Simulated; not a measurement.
# KMgF3: response to strain

Base system: KMgF3 in the cubic perovskite structure (space group Pm-3m, No. 221; a = 3.9913 Å). Axes: x, y, z lie along the cube axes.

Strains are applied to the cell and any free atomic positions relax; under biaxial strain the out-of-plane vector relaxes too.

The values are results of PBEsol, no spin-orbit coupling, not measurements.

```json
[
 {"biaxial strain, plane normal [111], relaxed out of plane (%)": "0", "band gap (eV)": "7.12"},
 {"biaxial strain, plane normal [111], relaxed out of plane (%)": "1.5", "band gap (eV)": "?"},
 {"biaxial strain, plane normal [111], relaxed out of plane (%)": "2", "band gap (eV)": "6.90"},
 {"biaxial strain, plane normal [111], relaxed out of plane (%)": "2.5", "band gap (eV)": "6.84"}
]
```

### Question
Fit E_g = E₀ + Dε (ε in %) to the rows shown and predict the withheld row.

### Answer
Least squares on the printed values gives E₀ = 7.12 eV, D = -111 meV per % of strain (largest residual 0.00 eV); this predicts 6.95 eV, and the run gives 6.95 eV, in agreement.

No phonon test of stability was made.
